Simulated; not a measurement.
Cell and atoms of molten C36B24: The frame is taken from the liquid, at a set temperature of 3600 K (mean kinetic temperature of the stretch 3549 K), run with the CHGNet potential and a short-range wall. The volume is set by the preparation, not predicted. It is a model cell: composition and starting density were chosen by hand, and all elements were melted together. Levels lie close to the Fermi energy in this frame, and no moments were tried. The stretch lasted under a few ps.

```xyz
60
Lattice="8.1147 0.0000 0.0000 0.0000 8.1147 0.0000 0.0000 0.0000 8.1147" Properties=species:S:1:pos:R:3 pbc="T T T"
C      3.8006     7.4408     0.9027
C      4.6576     4.7825     0.3328
C      8.0446     7.2130     2.1995
C      5.3777     5.0794     2.9452
C      4.0608     4.1040     5.9366
C      7.6555     5.9662     4.4685
C      0.2941     3.3886     5.2437
C      3.5244     0.8402     4.4518
C      3.6410     3.8089     0.4598
C      5.5469     2.3776     3.8483
C      7.9604     5.8550     0.1080
C      5.1372     7.5107     1.1500
C      0.6667     0.7601     6.5946
C      0.4705     5.7553     1.7722
C      4.8946     2.0616     7.3779
C      4.9750     0.8315     4.3035
C      2.4377     3.5580     7.5316
C      2.1959     1.2743     5.2345
C      5.9934     0.8808     7.2460
C      7.1208     7.5671     4.9459
C      1.3896     2.1610     0.8546
C      1.5421     6.7808     4.1960
C      6.5711     3.3567     0.9096
C      2.0133     2.1987     7.7680
C      7.7879     3.5489     6.4928
C      3.4186     2.8271     3.1128
C      3.2205     4.7703     4.7952
C      4.2465     2.6978     6.2603
C      6.4284     0.1259     0.2181
C      0.6735     6.3980     7.1751
C      2.8497     8.0152     1.9945
C      8.0310     1.8749     1.5715
C      0.2814     4.6605     2.8860
C      4.7983     6.4808     5.4599
C      3.5450     6.4298     4.7592
C      4.7770     5.0796     6.8691
B      7.2465     0.7647     6.1757
B      2.9214     2.8005     1.5496
B      6.7488     4.6823     3.6431
B      0.8006     5.2479     4.1866
B      2.4044     7.8216     4.9157
B      1.5371     7.7260     2.5433
B      7.3736     7.4497     7.8676
B      5.7545     6.1411     6.8156
B      0.1263     3.3227     1.6117
B      5.8234     6.1777     0.7235
B      1.4025     7.3964     6.2583
B      5.6941     4.5307     1.3692
B      3.3884     1.2934     3.0188
B      4.5835     3.8864     3.5010
B      4.3351     7.2627     2.3782
B      2.9325     1.6329     6.4956
B      7.4652     4.2136     0.0259
B      7.9687     5.2448     5.9135
B      7.9165     0.3957     1.4189
B      0.3645     7.7558     3.8057
B      1.5706     2.6027     4.7114
B      5.5732     7.7766     5.1877
B      2.2501     3.7598     4.0812
B      6.5841     1.9733     2.5840
```

Calculation: PBE, scalar-relativistic without spin-orbit coupling (plane waves to 420 eV, PAW). Sampling: one k-point at (1/4, 1/4, 1/4); Fermi-Dirac width 0.1 eV; no spin polarisation. One k-point is coarse where levels lie close to the Fermi energy, as here: forces can move by some tenths of an eV/Å on a denser mesh.

Question: What static pressure (without the ions' kinetic part) does the frame have on this sampling and cutoff?

Answer: -7.61 GPa

Question: Give the forces on the atoms.

Answer: 
```
atom     Fx     Fy     Fz
----  -----  -----  -----
C1    -4.28   2.13   0.54
C2    -4.61  -2.06  -4.46
C3     3.22  -0.60   0.40
C4     1.30  -2.02  -0.84
C5    -0.58   1.81   0.09
C6    -6.71   1.13   4.24
C7    -1.18  -0.61   3.32
C8    -1.47  -0.34   0.16
C9    -3.87  -0.20  -0.04
C10    1.74  -3.17  -2.03
C11    2.48  -2.54   3.45
C12    4.06   0.03  -1.60
C13   -1.31  -3.14  -0.45
C14   -3.42   3.72   0.57
C15    1.72  -2.72  -3.33
C16   -1.03   3.18   1.29
C17    2.14   0.64   1.34
C18    1.62   1.02  -0.98
C19   -1.93   4.95  -0.84
C20    2.78   0.09  -2.63
C21   -0.13   2.80   4.55
C22   -0.93  -0.11  -1.44
C23    0.92   0.45   0.81
C24    0.57  -0.92  -3.92
C25    1.69   3.09  -1.72
C26   -1.92   1.87  -3.75
C27    2.04   0.77   1.64
C28    0.08  -0.32   2.92
C29   -7.62   5.36   3.87
C30   -1.57  -1.49  -1.64
C31    4.70  -0.04  -0.59
C32    0.63  -3.11   1.48
C33   -0.27  -1.67  -6.06
C34   -0.76   3.33  -0.05
C35    1.77  -3.72   2.27
C36   -0.45  -3.33   1.95
B37    0.50  -1.77   1.22
B38    0.05   1.88   0.84
B39    0.46   4.22  -0.82
B40    4.28   1.69   0.69
B41    2.84  -2.60   0.82
B42   -2.19  -2.28   1.11
B43    7.17  -7.65  -3.57
B44    0.14  -0.42  -1.64
B45    0.63   2.89   0.56
B46    0.36  -0.87  -2.15
B47   -1.35   1.69   2.56
B48    1.40   1.13   3.13
B49   -0.32  -1.45  -1.53
B50   -0.18  -2.78   0.10
B51   -0.67  -0.29   2.56
B52    0.38   2.49   2.72
B53    0.56  -0.68  -2.23
B54    0.32  -0.22  -0.42
B55   -2.42  -0.71  -0.74
B56   -3.50  -1.48  -0.29
B57   -3.86  -2.70   2.59
B58    1.88   0.24  -1.55
B59    3.83   3.43  -2.15
B60    0.28   1.96  -0.36
```
(forces in eV/Å)
